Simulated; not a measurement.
The parent structure is Se (space group P3_121, No. 152; made of chains).

```
CELL_PARAMETERS angstrom
      4.53455     0.00000     0.00000
     -2.26727     3.92703     0.00000
      0.00000     0.00000     5.04146
ATOMIC_POSITIONS crystal
  Se 0.21814 0.00000 0.83333
  Se 0.00000 0.21814 0.16667
  Se 0.78186 0.78186 0.50000
```

Cartesian axes are those of the cell as printed.

Computed with PBE (plane waves to 420 eV, PAW, no spin-orbit coupling).

Base values:

| Property | Value |
|---|---|
| Electron mass | 0.16 mₑ along c, 0.37 mₑ across (at H) |

It is then changed as follows: a pure shear with ε_yz = ε_zy = -0.0036, atoms relaxed at fixed cell.

Estimate the effect on the electron mass.

The electron mass goes from 0.16 mₑ along c, 0.37 mₑ across (at H) to 0.16 mₑ along z, 0.37 mₑ across (at H).

Estimate the effect on the stress.

The stress (xx, yy, zz, yz, xz, xy; compression positive) amounts to (0.01, -0.03, 0.00, 0.08, 0.00, 0.00) GPa.

The levels and masses belong to the bands next to the band gap. The cells carry an imposed strain or load. Effective masses come from finite differences of ±0.01 Å⁻¹. Stability against distortions was not tested. No dispersion term is included, though the crystal is made of layers, chains or molecules, so its spacings can come out too wide.

The program is an electronic-structure code.
